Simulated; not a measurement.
Levels about the gap of amorphous Si24O47Cl2 (73 atoms in a cell of 1127 Å³, 2.21 g/cm³; zone centre alone, so wide bands show as single levels with stretches between that a denser mesh fills), at the geometry that PBE relaxed, where it gives 0.0 GPa on a denser mesh. Exact exchange is cut at the faces of this small cell, which leaves a finite-size error. The participation number counts the atoms over which a state spreads; weights are charges in smoothed Voronoi cells. The levels come from a single point, so bond lengths are those of that geometry. Method of the levels: HSE06, scalar-relativistic without spin-orbit coupling. Sampling: the zone centre alone; Fermi-Dirac width 0.02 eV; no spin polarisation. At PBE the levels at the filled edge of the gap are localised (band-tail or defect states).

A CHGNet melt-quench gave the starting glass, which DFT then relaxed. Anions were pushed apart under 1.9 Å during the dynamics, to hinder bonds among them. The hot cell started wider than the set density and was brought back towards it in steps. It is the lowest in DFT energy of 2 quenches. It is a model cell: composition and starting density were chosen by hand, and all elements were melted together. No dispersion term was used. Its density started from a set value of 2.21 and ended at 2.21 g/cm³. The quench (nominally 400 K/ps over its main leg) was far faster than any real one, so the model tends to hold more defects than a real film. Values belong to this one cell and scatter from quench to quench. The volume was free in the relaxation, at fixed shape. Stress components on the final sampling reach 1.7 GPa.

| E - E(highest filled), eV | filling | participation number | largest on | weight O | weight Cl | weight Si |
|---|---|---|---|---|---|---|
| -0.52 | filled | 12.7 | O, 2 neighbours | 0.94 | 0.03 | 0.03 |
| -0.50 | filled | 22.1 | O, 2 neighbours | 0.92 | 0.04 | 0.04 |
| -0.42 | filled | 13.5 | O, 2 neighbours | 0.85 | 0.11 | 0.03 |
| -0.35 | filled | 9.7 | Cl, 1 neighbours | 0.59 | 0.38 | 0.04 |
| -0.29 | filled | 3.6 | Cl, 1 neighbours | 0.39 | 0.57 | 0.03 |
| -0.22 | filled | 5.0 | Cl, 1 neighbours | 0.37 | 0.60 | 0.03 |
| 0.00 | filled | 3.1 | Cl, 1 neighbours | 0.18 | 0.78 | 0.03 |
| 6.72 | empty | 66.9 | O, 2 neighbours | 0.72 | 0.02 | 0.26 |
| 8.19 | empty | 39.1 | Si, 4 neighbours | 0.63 | 0.01 | 0.35 |
| 8.47 | empty | 33.7 | Si, 4 neighbours | 0.60 | 0.06 | 0.34 |
| 8.62 | empty | 42.4 | Si, 4 neighbours | 0.67 | 0.03 | 0.30 |
| 8.63 | empty | 44.7 | Si, 4 neighbours | 0.70 | 0.01 | 0.29 |
| 8.79 | empty | 48.5 | O, 2 neighbours | 0.69 | 0.03 | 0.28 |

Most localised among these is the filled level at +0.00 eV, on a Cl atom, which has 1 neighbours (Si 2.00 Å).
